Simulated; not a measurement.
Abridged output:

```
Relaxation: its limit of steps is 50 (relax.max_steps)
Pseudopotential: Ir, paw, valence charge 17
Crystal: 1 atoms, lattice volume = 14.232 Å³
Basis set: ecut = 420 eV, 283 PW (Γ), exchange–correlation on 40×40×40 points (8 copies of the dense FFT grid, shifted against one another)
Bands: 13, of which v1, the nominal top of the filled ones, is band 9 counted from 1 (8 counted from 0)
Symmetry: 16 space group operations
k-points: 1800 of 24389
Functional: x = pbe(κ = 0.804, μ = 0.2195149727645171), c = pbe(β = 0.06672455060314922)
SCF iter   1: F=—  HF=-11936.917194 eV  |F-HF|=—  |Δ(HF+E_count)|=         —  Δρ=4.85e-2  dr2=2.41e-1  ethr=3.10e-3  ⟨swp⟩=5.0  Hψ=120715  notcnv=0
SCF iter   2: F=—  HF=-11936.841007 eV  |F-HF|=—  |Δ(HF+E_count)|=   7.62e-2  Δρ=1.62e-2  dr2=7.93e-3  ethr=1.42e-3  ⟨swp⟩=2.7  Hψ=52261  notcnv=0  defer=1
SCF 1 converged in 7 iterations: F = -11936.839515 eV  dr2 = 8.91e-11
relax step   1: F+E_penalty+E_count = -11936.83951489 eV  Δ(F+E_penalty+E_count) = +0.000e0 eV  max|allowed force component| = 0.000e0 eV/Å  Δτ_max = 0.0000 Å  (7 SCF iters, accepted)
SCF converged after 7 iterations
Free energy (F): -11936.839515 eV
Internal energy: -11936.809513 eV  (E = F + TS)
E sigma→0 (E₀):  -11936.824514 eV
Entropy (-TS):   -0.030002 eV (-30.002 meV/atom)
Fermi energy:    25.592801 eV
--- Forces (eV/Å), atoms counted from 1 ---
  atom   1  Ir     0.00000000    -0.00000000     0.00000000
--- Stress (GPa, compression-positive) ---
       11.647202       0.000000       0.000000
        0.000000       4.656237       0.000000
        0.000000      -0.000000       4.656237
  P = ⅓ Tr σ = 6.9866 GPa (69.866 kbar)
--- Relaxed structure (1 steps of the walk, 1 accepted, 0 SCFs on fresh bases) ---
  atoms:
    - { symbol: Ir, position: [0.0, 0.0, 0.0] }
```

Question: What was computed, and what are the main results?

Answer: Ir, 1 atom in the cell, with PBE, without spin-orbit coupling, earlier PAW set. The last SCF converged to F = -11936.839515 eV, or -11936.8395 eV per atom, at a pressure of 6.99 GPa. The total energy compares only with runs of the same code, potentials and settings.

The cells carry an imposed strain or load. Whether these cells are dynamically stable was not tested. The final runs are not spin-polarised. The cell was made from Ir in the fcc (Cu type) structure (space group Fm-3m, No. 225) by this change: uniaxial strain ε_xx = −1.88 %.

Keys are those of the program.
